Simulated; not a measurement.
**K on the Mg site (spinel MgAl2O4 host)**

All values below come from PBE, PAW (plane waves to 420 eV). A 1×1×1 supercell of 56 sites was used; the energies come from a 2×2×2 Γ-centred sampling of its zone. Site at the start: the Mg site. Charged cells carry a point-charge image correction with potential alignment at far atoms. Dielectric constants: PBE linear response of the host. A cell of this size leaves errors of a few tenths of an eV.  Spin–orbit coupling is left out. Each state is the lowest found from its start.

```json
[
 {"charge": "+1†", "moment (μB)": "2.0", "point group": "–", "largest move off a lattice site (Å)": "0.26", "image correction with alignment (eV)": "0.30", "above the lowest spin state (eV)": "0.00"},
 {"charge": "+1†", "moment (μB)": "not spin-polarised", "point group": "–", "largest move off a lattice site (Å)": "0.26", "image correction with alignment (eV)": "0.28", "above the lowest spin state (eV)": "0.19"},
 {"charge": "0†", "moment (μB)": "1.0", "point group": "–", "largest move off a lattice site (Å)": "0.25", "image correction with alignment (eV)": "0.00", "above the lowest spin state (eV)": "0.00"},
 {"charge": "−1", "moment (μB)": "not spin-polarised", "point group": "Td", "largest move off a lattice site (Å)": "0.25", "image correction with alignment (eV)": "0.00", "above the lowest spin state (eV)": "0.00"}
]
```

† Not settled in this cell, so no level is given: charge +1: a level filled in part; charge 0: a level filled in part.

Point groups are those of the whole cell at tolerances of 0.03 and 0.1 Å ("near" where only the looser one holds); none is given for unsettled states.

Flagged in the runs: a host whose relaxation on this sampling wasn't shown to rest.

All states together cost roughly 40 core-minutes.
